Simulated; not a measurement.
# LaBr2, pressure series

Consider LaBr$_{2}$ (space group P6_3/mmc, No. 194; a = 4.0937 Å, c = 13.8585 Å; ferromagnetic; layered, stacked along the Cartesian z axis).

Cell and atoms are relaxed at each pressure.

Calculations: r2SCAN+rVV10/PAW, no SOC.

| change | band gap | smallest direct gap | lattice parameter a |
|---|---|---|---|
| base | 0.80 eV | 1.11 eV | 4.094 Å |
| pressure 0.3 GPa | 0.78 eV | 1.10 eV | 4.081 Å |
| pressure 0.7 GPa | 0.76 eV | 1.09 eV | 4.066 Å |
| pressure 1.5 GPa | 0.73 eV | 1.07 eV | 4.037 Å |
| pressure 3 GPa | 0.69 eV | 1.03 eV | 3.989 Å |
| pressure 5 GPa | 0.65 eV | 0.99 eV | 3.931 Å |

The magnetic state is the one reached from the starting moments; the real material's order can differ, and small cells can't hold many antiferromagnetic ones. Load acts through the strain it causes; cell and atoms are relaxed under it. Whether these cells are dynamically stable was not tested. Competing high-pressure phases were not computed. Where the two band edges lie in opposite spin channels, the gap is a spin-flip gap.
